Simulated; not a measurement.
**PBE against PBEsol: Ge2Sb2Te5, isotropic strain +0.62 %**

Take layered Ge₂Sb₂Te₅ in the ordered Kooi stacking (Te–Sb–Te–Ge–Te–Ge–Te–Sb–Te; space group P-3m1, No. 164; a = 4.2933 Å, c = 17.6342 Å) as the base.

(Cell as relaxed with PBE.)

Levels (PAW): PBE (420 eV, without spin-orbit coupling); PBEsol (420 eV, spin-orbit coupling left out).

Each level relaxes its own structure.

| base | PBE | PBEsol |
|---|---|---|
| volume per atom | 31.28 Å³ | 28.95 Å³ |
| lattice parameter a | 4.293 Å | 4.223 Å |
| band gap | 0.53 eV | 0.14 eV |

Modification: the cell is scaled by 1.0062 in all directions; the atoms relax in the strained cell.

```csv
quantity,PBE,PBEsol
band gap,0.61 eV,?
"pressure (mean of the normal stresses, compression positive)",-0.43 GPa,?
gap character,"indirect, Γ–M (29 % along) → K–Γ (88 % along)",?
energy relative to the base (free energy F),+0.8 meV/atom,?
smallest direct gap,0.64 eV,?
```

Problem. Predict the PBEsol column.

Solution. 
- band gap, PBEsol: 0.22 eV
- pressure (mean of the normal stresses, compression positive), PBEsol: -0.72 GPa
- gap character, PBEsol: indirect, Γ → K–Γ (88 % along)
- energy relative to the base (free energy F), PBEsol: +1.2 meV/atom
- smallest direct gap, PBEsol: 0.25 eV

PBE's band gap lies 0.383 eV above PBEsol's; PBE's pressure lies 0.29 GPa above PBEsol's; they disagree on the gap character; PBE's energy relative to the base lies 0.4 meV/atom below PBEsol's; PBE's smallest direct gap lies 0.39 eV above PBEsol's. Neither level is exact; PBEsol is the comparison here, not a measurement.

Spin-orbit coupling, missing from the scalar runs, can matter with Sb and Te. Neither level has a dispersion correction, which matters for the spacing between the weakly bound layers. Whether these cells are dynamically stable was not tested. The zero or small gap of Ge2Sb2Te5 can change with the level of theory.
